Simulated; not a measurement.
```
CELL_PARAMETERS angstrom
      4.10695     0.00000     0.00000
      0.00000     4.10695     0.00000
      0.00000     0.00000    39.83822
ATOMIC_POSITIONS crystal
  Sr 0.00000 0.00000 0.00398
  O  0.50000 0.50000 0.99908
  Sn 0.50000 0.50000 0.05286
  O  0.50000 0.00000 0.04771
  O  0.00000 0.50000 0.04771
  Sr 0.00000 0.00000 0.10991
  O  0.50000 0.50000 0.10343
  Sn 0.50000 0.50000 0.15684
  O  0.50000 0.00000 0.15250
  O  0.00000 0.50000 0.15250
  Na 0.00000 0.00000 0.20839
  O  0.50000 0.50000 0.20834
  Ta 0.50000 0.50000 0.25637
  O  0.50000 0.00000 0.25797
  O  0.00000 0.50000 0.25797
  Na 0.00000 0.00000 0.30422
  O  0.50000 0.50000 0.30705
  Ta 0.50000 0.50000 0.35546
  O  0.50000 0.00000 0.35683
  O  0.00000 0.50000 0.35683
  Na 0.00000 0.00000 0.40254
  O  0.50000 0.50000 0.40604
  Ta 0.50000 0.50000 0.45450
  O  0.50000 0.00000 0.45586
  O  0.00000 0.50000 0.45586
  Na 0.00000 0.00000 0.50140
  O  0.50000 0.50000 0.50505
  Ta 0.50000 0.50000 0.55352
  O  0.50000 0.00000 0.55487
  O  0.00000 0.50000 0.55487
  Na 0.00000 0.00000 0.60036
  O  0.50000 0.50000 0.60406
  Ta 0.50000 0.50000 0.65254
  O  0.50000 0.00000 0.65389
  O  0.00000 0.50000 0.65389
  Na 0.00000 0.00000 0.69929
  O  0.50000 0.50000 0.70307
  Ta 0.50000 0.50000 0.75156
  O  0.50000 0.00000 0.75290
  O  0.00000 0.50000 0.75290
  Na 0.00000 0.00000 0.79799
  O  0.50000 0.50000 0.80206
  Ta 0.50000 0.50000 0.85063
  O  0.50000 0.00000 0.85189
  O  0.00000 0.50000 0.85189
  Na 0.00000 0.00000 0.89566
  O  0.50000 0.50000 0.90103
  Ta 0.50000 0.50000 0.94999
  O  0.50000 0.00000 0.95127
  O  0.00000 0.50000 0.95127
```

These are PBE (plane waves to 420 eV, PAW) values and carry that method's errors. Spin–orbit coupling is left out; the runs are not spin-polarised. Its k-point mesh 9×9×1, Fermi–Dirac width 0.05 eV.

**Question.** This cell holds two materials in layers. Name them, and give the strain of the thicker layer's bulk material when it is held on this in-plane lattice and relaxed along the normal, in both directions, relative to its own cubic cell.

**Answer.** A (001) superlattice of 2 unit cells of SrSnO3 and 8 of NaTaO3 (both in the cubic perovskite type), in-plane lattice that of SrSnO3; the cell holds Sr2O30Sn2Na8Ta8 (SrSnO3 and NaTaO3 held in this type, which need not be the stable form; untilted, as the cell's symmetry holds it, where a distortion can lie lower; ending in P4mm with a mean c/a of 0.97, so no longer cubic).
```
Item                                                                                       Value
-------------------------------------------------------------------------  ---------------------
strain of bulk NaTaO3 held on this lattice, in plane and along the normal  +3.27 %, then -0.98 %
```
